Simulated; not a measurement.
A15 Cr3Si, treated with revPBE (plane waves, PAW).

Output (set-up and result lines):

```
Crystal: 8 atoms, lattice volume = 93.176 Å³
Basis set: ecut = 520 eV, 2517 PW (Γ), exchange–correlation on 72×72×72 points (8 copies of the dense FFT grid, shifted against one another)
Bands: 56, of which v1, the nominal top of the filled ones, is band 46 counted from 1 (45 counted from 0)
Symmetry: 48 space group operations
Space group: Pm-3n (ITA 223), of the structure as read, at distance tolerance 4.5e-5 Å
k-points: 84 of 1728
Functional: x = revpbe(κ = 1.245, μ = 0.2195149727645171), c = pbe(β = 0.06672455060314922)
SCF iter   1: F=—  HF=-21564.443014 eV  |F-HF|=—  |Δ(HF+E_count)|=         —  Δρ=5.72e-3  dr2=1.03e-2
SCF iter   2: F=—  HF=-21564.443251 eV  |F-HF|=—  |Δ(HF+E_count)|=   2.38e-4  Δρ=3.05e-3  dr2=3.17e-3
  ...
SCF iter   8: F=—  HF=-21564.443587 eV  |F-HF|=—  |Δ(HF+E_count)|=  8.95e-10  Δρ=1.44e-6  dr2=1.54e-9
SCF iter   9: F=-21564.443587 eV  HF=-21564.443587 eV  |F-HF|=1.09e-11  |Δ(HF+E_count)|=  3.57e-10  Δρ=1.18e-7  dr2=1.02e-11
SCF 1 converged in 9 iterations: F = -21564.443587 eV  dr2 = 1.02e-11
SCF converged after 9 iterations
Free energy (F): -21564.443587 eV
Internal energy: -21564.396241 eV  (E = F + TS)
E sigma→0 (E₀):  -21564.419914 eV
Fermi energy:    17.909651 eV
--- Forces (eV/Å), atoms counted from 1 ---
  atom   1  Cr     0.00000000     0.00000000     0.00000000
  atom   2  Cr     0.00000000    -0.00000000     0.00000000
  atom   3  Cr    -0.00000000     0.00000000     0.00000000
  atom   4  Cr    -0.00000000    -0.00000000     0.00000000
  atom   5  Cr    -0.00000000     0.00000000    -0.00000000
  atom   6  Cr    -0.00000000     0.00000000     0.00000000
  atom   7  Si    -0.00000000    -0.00000000    -0.00000000
  atom   8  Si     0.00000000     0.00000000     0.00000000
--- Stress (GPa, compression-positive) ---
       -0.000524      -0.000000      -0.000000
       -0.000000      -0.000524       0.000000
        0.000000       0.000000      -0.000524
  P = ⅓ Tr σ = -0.0005 GPa (-0.005 kbar)
```

Q: Write an input file that could have produced this run (the log leaves some choices open).

A: This is not unique; one that fits is 
Input:
```yaml
crystal:
  lattice:
    - [4.5335118938, 0.0, 0.0]
    - [0.0, 4.5335118938, 0.0]
    - [0.0, 0.0, 4.5335118938]
  atoms:
    - { symbol: Cr, position: [0.25, 0.0, 0.5] }
    - { symbol: Cr, position: [0.5, 0.25, 0.0] }
    - { symbol: Cr, position: [0.5, 0.75, 0.0] }
    - { symbol: Cr, position: [0.75, 0.0, 0.5] }
    - { symbol: Cr, position: [0.0, 0.5, 0.75] }
    - { symbol: Cr, position: [0.0, 0.5, 0.25] }
    - { symbol: Si, position: [0.5, 0.5, 0.5] }
    - { symbol: Si, position: [0.0, 0.0, 0.0] }
basis:
  ecutwfc: 520
  ecutrho_ratio: 4
  xc_grid: 2
kpoints:
  mp_grid: { grid: [12, 12, 12] }
hamiltonian:
  xc: revpbe
  dispersion: none
  pseudopotentials: { kind: paw }
scf:
  occupations: { method: fermi_dirac, width: 0.05 }
  convergence: { dr2_threshold: 0.0000000008 }
output:
  forces: true
  stress: true
  eigenvalues: true
```

The PAW data were made under PBE.
